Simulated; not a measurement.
Zinc-blende ZnO (metastable phase), treated with r²SCAN+rVV10 (plane waves, PAW).

Settings: plane-wave cutoff 560 eV, 12×12×12 k mesh, Fermi–Dirac smearing 0.01 eV, scalar-relativistic PAW data made under PBE.

On both sides of the equilibrium volume: at 11.455 Å³/atom the pressure is 3.26 GPa and the direct gap at Γ 1.113 eV; at 11.922 Å³/atom they are -2.92 GPa and 1.057 eV. The fitted bulk modulus is 154 GPa.

Work out the volume deformation potential of this gap and its pressure coefficient, in two ways.

a_V = dE_g/d ln V = (1.057 − 1.113)/ln(11.922/11.455) = -1.40 eV. Since dP = −B d ln V, dE_g/dP = −a_V/B = 9 meV/GPa. Straight from the pressures: (1.113 − 1.057)/(3.26 − (-2.92)) = 9 meV/GPa. At this level and over this range the gap at Γ widens under pressure.

Note: the relaxation could not lower the start's symmetry, so the cell can be a saddle point above a distorted one.

The program is a code for electronic structure.
